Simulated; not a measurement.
AgI under a change: pressure 2.1 GPa

Start from AgI in the rock salt structure (space group Fm-3m, No. 225; a = 6.1581 Å; a model cell, its experimental status unchecked).

One thing is altered: a hydrostatic pressure of 2.1 GPa.

Method: PBE (PAW; 420 eV plane waves; no SOC). k-mesh 9×9×9 (Γ-centred); smearing 0.05 eV (Fermi–Dirac).

Volume per atom: 27.71 Å³ (base 29.19 Å³)
Density: 7.04 g/cm³ (base 6.68 g/cm³)
Lattice parameter a: 6.052 Å (base 6.158 Å)
Shortest interatomic distance: 3.026 Å (base 3.079 Å)
Enthalpy H = E + PV relative to the base's energy: +0.37 eV/atom
Band gap: 0.58 eV (base 0.72 eV)
Gap character: indirect, L → X (base indirect, L → X)
Smallest direct gap: 2.48 eV (base 2.28 eV)
Mean gap deformation potential ΔEg/Δln V: +2.7 eV
Electron mass: 0.44 mₑ along k, 0.22 mₑ across (at X) (base 0.43 mₑ along k, 0.23 mₑ across (at X))
Valley order (the lowest conduction-band minima on the path, energy above the VBM, named in the base's zone): X along ⟨100⟩ 0.58 eV; Γ 1.05 eV (base X along ⟨100⟩ 0.72 eV; Γ 0.99 eV)

Spin-orbit coupling, missing from the scalar runs, can matter with I. Load acts through the strain it causes; cell and atoms are relaxed under it. Effective masses come from finite differences of ±0.01 Å⁻¹. Along k means along the line from Γ to the band edge. Whether these cells are dynamically stable was not tested. This is not the structure that AgI has at room temperature and ambient pressure.
